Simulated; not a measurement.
A self-consistent single point of BaF2 (Fm-3m, 3 atoms in the cell) with the unnamed code.

Level of theory: PBE (plane waves, PAW; the unnamed code).

```yaml
crystal:
  lattice:
    - [0.00000, 3.06462, 3.06462]
    - [3.06462, 0.00000, 3.06462]
    - [3.06462, 3.06462, 0.00000]
  atoms:
    - { symbol: Ba, position: [0.00000, 0.00000, 0.00000] }
    - { symbol: F, position: [0.25000, 0.25000, 0.25000] }
    - { symbol: F, position: [0.75000, 0.75000, 0.75000] }
```

Reference input (self-consistent single point, DFT, PBE0, plane waves, default PAW files made with PBE): basis.ecutwfc = 420 eV; kpoints.mp_grid.grid = 5 5 5; hamiltonian.xc = pbe0; hamiltonian.pseudopotentials = {kind: paw} (the program's default PAW files); scf.occupations.method = fixed. This run's input differs from it in these lines:

Unnamed-code input:
```diff
@@ -14,3 +14,3 @@
 hamiltonian:
-  xc: pbe0
+  xc: pbe
   pseudopotentials: { kind: paw }
```

Output, abridged:

```
SCF iter   1: F=—  HF=-7572.373928 eV  |F-HF|=—  |Δ(HF+E_count)|=         —  Δρ=5.38e-4  dr2=9.98e-5  ethr=1.77e-3  ⟨swp⟩=4.8  Hψ=834  notcnv=0  defer=13
all-band conjugate gradients solve this SCF's bands
preconditioner: auto → none
SCF iter   2: F=—  HF=-7572.374529 eV  |F-HF|=—  |Δ(HF+E_count)|=   6.01e-4  Δρ=7.65e-4  dr2=2.40e-4  ethr=4.16e-7  ⟨swp⟩=2.3  Hψ=387  notcnv=0  defer=17
SCF iter   3: F=—  HF=-7572.374511 eV  |F-HF|=—  |Δ(HF+E_count)|=   1.73e-5  Δρ=2.33e-4  dr2=2.17e-5  ethr=4.16e-7  ⟨swp⟩=2.2  Hψ=247  notcnv=0  defer=17
SCF iter   4: F=—  HF=-7572.374582 eV  |F-HF|=—  |Δ(HF+E_count)|=   7.07e-5  Δρ=1.56e-4  dr2=1.18e-5  ethr=9.04e-8  ⟨swp⟩=2.3  Hψ=293  notcnv=0  defer=18
SCF iter   5: F=—  HF=-7572.374580 eV  |F-HF|=—  |Δ(HF+E_count)|=   1.83e-6  Δρ=7.22e-5  dr2=2.36e-6  ethr=4.91e-8  ⟨swp⟩=2.3  Hψ=215  notcnv=0  defer=18
SCF iter   6: F=—  HF=-7572.374580 eV  |F-HF|=—  |Δ(HF+E_count)|=   5.02e-7  Δρ=2.76e-5  dr2=3.72e-7  ethr=9.85e-9  ⟨swp⟩=2.5  Hψ=212  notcnv=0  defer=18
SCF iter   7: F=-7572.374579 eV  HF=-7572.374579 eV  |F-HF|=2.08e-8  |Δ(HF+E_count)|=   9.79e-8  Δρ=6.90e-6  dr2=2.32e-8  ethr=4.17e-10  ⟨swp⟩=9.2  Hψ=1291  notcnv=0
SCF 1 converged in 7 iterations: F = -7572.374579 eV  dr2 = 2.32e-8
Free energy (F): -7572.374579 eV
Internal energy: -7572.374579 eV  (E = F + TS)
E sigma→0 (E₀):  -7572.374579 eV
Fermi energy:    3.450346 eV
--- Forces (eV/Å), atoms counted from 1 ---
  atom   1  Ba    -0.00000000    -0.00000000    -0.00000000
   [... zero for the other atoms too ...]
--- Stress (GPa, compression-positive) ---
        3.509154      -0.000000      -0.000000
       -0.000000       3.509154       0.000000
       -0.000000      -0.000000       3.509154
  P = ⅓ Tr σ = 3.5092 GPa (35.092 kbar)
  The stress holds the Pulay correction. Without it, at fixed plane waves, as pw.x and ABINIT print it: P = 3.1049 GPa
```

The run converged in 7 iterations. Against the reference run the pressure goes from 2.32 to 3.51 GPa and the gap on the mesh goes from 9.686 to 6.990 eV.

The starting cell comes from a database of computed structures (which also holds hypothetical and non-ambient phases and stackings), without a prior relaxation at this level. Its lattice was rescaled by a random factor within 2.5 % of one. With a pressure of about 4 GPa the cell is away from its equilibrium volume at this level. The unnamed code's pressure includes its estimate of the finite-basis (Pulay) stress.
